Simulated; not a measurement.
Subject: the surface energy of the Ir(111) slab, the mean of its two faces. Reaction: 7 Ir (fcc) → cell A.

Cell A: a slab of Ir (fcc, Fm-3m) cut along (111), 7 atoms, hexagonal cell of 2.74 Å (6.5 Å²), symmetry P-3m1, 13.3 Å thick under 16 Å of vacuum, in-plane vectors held at the crystal's; planes from bottom to top: Ir × 7; all atoms within 0.5 Å of the crystal's sites, so no reconstruction; spin state with PBE: run without spin, k-point mesh 19×19×1.
```
CELL_PARAMETERS angstrom
      2.73751     0.00000     0.00000
      1.36876     2.37076     0.00000
      0.00000     0.00000    29.41102
ATOMIC_POSITIONS crystal
  Ir 0.66667 0.66667 0.27389
  Ir 0.00000 0.00000 0.34825
  Ir 0.33333 0.33333 0.42378
  Ir 0.66667 0.66667 0.50000
  Ir 0.00000 0.00000 0.57622
  Ir 0.33333 0.33333 0.65175
  Ir 0.66667 0.66667 0.72611
```

Reference: Ir (fcc, Fm-3m), 1 atom in the cell, a perfect crystal on lattice vectors that match the other cells'; spin state with PBE: run without spin, k-point mesh 19×19×21 on the run's own vectors.

Plane-wave PAW calculations with the program, its PAW set soft_1, cutoff 420 eV, 500 eV for r2SCAN. The structures are at rest with PBE, within the held lattices; other levels are single points on them. Neutral cells; Fermi-Dirac smearing of at most 0.10 eV in the solids, energies taken to zero width. The lattices are those relaxed with PBE, so at other levels the solids can be strained, which adds to the spread. A dispersion term (D3(BJ), or D4 for r2SCAN) was computed beside these levels and is taken off wherever the name lacks it. No zero-point or thermal terms. The structures are the rest points that the relaxations reached, not proven lowest. Spin-orbit coupling is left out. Values are for these cell sizes.

**Question.** Estimate the value that r2SCAN returns for this input.

**Answer.** 2.55 J/m², for 7 Ir (fcc) → cell A.

**Question.** What do the other levels give, and how wide is the spread?

**Answer.** 
```tsv
Level	value (J/m²)	less r2SCAN
PBE+D3(BJ)	3.21	0.66
r2SCAN+D4	2.90	0.35
```

The levels span 0.66 J/m², from r2SCAN (2.55) to PBE+D3(BJ) (3.21).
